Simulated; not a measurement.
## Pressure series in BiOF

The reference is BiOF (space group P4/nmm, No. 129; a = 3.801 Å, c = 6.241 Å).

Cell and atoms are relaxed at each pressure.

All numbers come from PBE, PAW, 420 eV (spin-orbit coupling left out).

```json
[
 {"P (GPa)": "-2.00", "V (Å³/atom)": "15.374"},
 {"P (GPa)": "-1.00", "V (Å³/atom)": "15.191"},
 {"P (GPa)": "3.00", "V (Å³/atom)": "14.579"},
 {"P (GPa)": "7.00", "V (Å³/atom)": "14.084"},
 {"P (GPa)": "15.00", "V (Å³/atom)": "13.307"},
 {"P (GPa)": "29.99", "V (Å³/atom)": "12.275"},
 {"P (GPa)": "50.00", "V (Å³/atom)": "11.333"}
]
```

**Question.** Fit a third-order Birch–Murnaghan equation of state.

**Answer.** Least squares on P(V) = (3B₀/2)[(V₀/V)^(7/3) − (V₀/V)^(5/3)]·[1 + (3/4)(B₀′ − 4)((V₀/V)^(2/3) − 1)] gives V₀ = 15.03 Å³/atom, B₀ = 94 GPa and B₀′ = 4.5.

Between the base and pressure 7 GPa the gap moves from 3.15 eV to 3.38 eV, a mean slope of 32 meV/GPa.

With Bi present, leaving out spin-orbit coupling can change the band edges. Load acts through the strain it causes; cell and atoms are relaxed under it. Stability against distortions was not tested. No other phases were tried under pressure.
